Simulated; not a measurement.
This concerns the strain energy of Si, cell A over cell B. The value is E(A) − E(B), in meV per atom.

A: diamond Si strained so that its symmetry falls to Imma (not the high-pressure Imma phase), 4 atoms in the cell: lattice held at the given values, k-point mesh 5×8×8 on the run's own vectors.
```yaml
crystal:
  lattice:
    - [5.54600, 0.00000, 0.00000]
    - [0.00000, 3.92161, 0.00000]
    - [0.00000, 0.00000, 3.76067]
  atoms:
    - { symbol: Si, position: [0.00258, 0.00000, 0.00000] }
    - { symbol: Si, position: [0.24742, 0.50000, 0.00000] }
    - { symbol: Si, position: [0.50258, 0.50000, 0.50000] }
    - { symbol: Si, position: [0.74742, 0.00000, 0.50000] }
```

B: Si (diamond, Fd-3m), 2 atoms in the cell, k-point mesh 10×10×10 on the run's own vectors.
```xyz
2
Lattice="0.0000 2.7350 2.7350 2.7350 0.0000 2.7350 2.7350 2.7350 0.0000" Properties=species:S:1:pos:R:3 pbc="T T T"
Si     4.1025     4.1025     4.1025
Si     2.7350     2.7350     2.7350
```

Computed with an electronic-structure code (plane waves, PAW), the program's default PAW set, cutoff 420 eV, 500 eV for r2SCAN. The structures are at rest with PBE, within the held lattices; other levels are single points on them. HSE06 runs on coarser k-point meshes (3×4×5 for A, 7×7×7 for B), mended by the PBE difference between the two meshes, which may leave an error as large as the spread between levels. Neutral cells; Fermi-Dirac smearing of at most 0.05 eV in the solids, energies taken to zero width. The lattices are those relaxed with PBE or held as stated, so at other levels the solids can be strained, which adds to the spread. A dispersion term (D3(BJ), or D4 for r2SCAN) was computed beside these levels and is taken off wherever the name lacks it. Nuclei at rest; no vibrational terms.

Question: Give the value at the level HSE06.

Answer: 10 meV/atom for A less B, so Si (diamond, Fd-3m) (B) lies lower.

Question: List the value at the remaining levels and say how far they part.

Answer: 
```json
[
 {"Functional": "PBE", "value (meV/atom)": "11", "less HSE06": "1"},
 {"Functional": "r2SCAN", "value (meV/atom)": "12", "less HSE06": "2"}
]
```

The levels span only 2 meV/atom, too little to tell them apart.

The program is a code for electronic structure.
